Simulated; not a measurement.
Start from PtS2 in the CdI2 type structure (space group P-3m1, No. 164; a = 3.560 Å, c = 4.382 Å; layered; relaxed with 0.1 eV smearing). Axes: x lies along a and z along c of the hexagonal cell.

The values are results of an electronic-structure code, PBEsol-D3(BJ), PAW, cutoff 420 eV, no spin-orbit coupling, not measurements. At this level the layers collapse towards each other: c is far shorter than measured for PtS2, and the cell is metallic, where the real bulk crystal is a semiconductor. The stiffness is that of this collapsed cell, not of real PtS2.

One thing is altered: the cell is stretched by 3.00 % along z with no lateral relaxation, atoms relaxed at fixed cell.

Q: Predict the stress tensor and what it implies for the stiffness.

A: Stress of the strained cell less that of the base (GPa, compression positive):
```
   -1.2     0.0     0.0
    0.0    -1.2     0.0
    0.0     0.0    -2.0
```

Then −Δσ_ii/ε with ε = 0.0300 gives secant stiffness values (nonlinear terms included at this strain): C33 ≈ 67 GPa, C13 ≈ 40 GPa and C23 ≈ 40 GPa.

No phonon test of stability was made. The final runs are not spin-polarised.
